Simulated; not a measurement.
Alloy series in CdSe

The reference is CdSe in the wurtzite structure (space group P6_3mc, No. 186).

```
CELL_PARAMETERS angstrom
      4.30194     0.00000     0.00000
     -2.15097     3.72559     0.00000
      0.00000     0.00000     7.02113
ATOMIC_POSITIONS crystal
  Cd 0.66667 0.33333 0.00046
  Cd 0.33333 0.66667 0.50046
  Se 0.66667 0.33333 0.62474
  Se 0.33333 0.66667 0.12474
```

The other end (x = 1) is CuSe in the wurtzite structure (space group P6_3mc, No. 186; a hypothetical phase, not in the database extracts checked): 19.59 Å³/atom, gap zero; this end may not be an ambient phase.

Cu replaces a fraction x of Cd; each row is one arrangement (x, atoms in the cell, starting space group or random), fully relaxed.

All numbers come from PBEsol (PAW; 420 eV plane waves; spin-orbit coupling left out).

| Cu fraction x | volume per atom (Å³/atom) |
|---|---|
| 0 | 28.132 |
| 0.25 (P3m1, 8 atoms) | 25.783 |
| 0.667 (P3m1, 12 atoms) | 22.074 |
| 0.833 (R3, 12 atoms) | ? |
| 1 | 19.595 |

Q: Fit V(x) = (1 − x) V(0) + x V(1) − b x(1 − x) with the ends held (b = 0 is Vegard's rule) to the rows shown and predict the withheld row.

A: Least squares on the printed values gives b = 1.43 Å³/atom, against 21.021 Å³/atom from the straight line alone (largest residual 0.054 Å³/atom); this predicts 20.821 Å³/atom, and the run gives 20.813 Å³/atom, 0.008 lower.

Each cell is one ordered arrangement of few atoms, which overstates ordering effects compared with a random alloy. No phonon test of stability was made. The final runs are not spin-polarised. An odd electron count without spin: Cd3CuSe4 and CdCu5Se6.
